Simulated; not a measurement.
The parent structure is PtS (space group P4_2/mmc, No. 131; a = 3.4751 Å, c = 6.0673 Å). Axes: x, y, z lie along a, b, c of the conventional cell.

Level of theory: PBEsol, PAW, cutoff 420 eV, no spin-orbit coupling.

Modification: the cell is stretched by 3.00 % along z with no lateral relaxation; the atoms relax in the strained cell.

### Question
Predict the stress tensor and what it implies for the stiffness.

### Answer
Stress of the strained cell less that of the base (GPa, compression positive):
```
  -3.71    0.00    0.00
   0.00   -3.71    0.00
   0.00    0.00   -9.05
```

Then −Δσ_ii/ε with ε = 0.0300 gives secant stiffness values (nonlinear terms included at this strain): C33 ≈ 302 GPa, C13 ≈ 124 GPa and C23 ≈ 124 GPa.

As a check, the harmonic strain energy −½ V₀ Δσ:ε is 16 meV/atom; the computed energy rise is 16 meV/atom.

Whether these cells are dynamically stable was not tested.
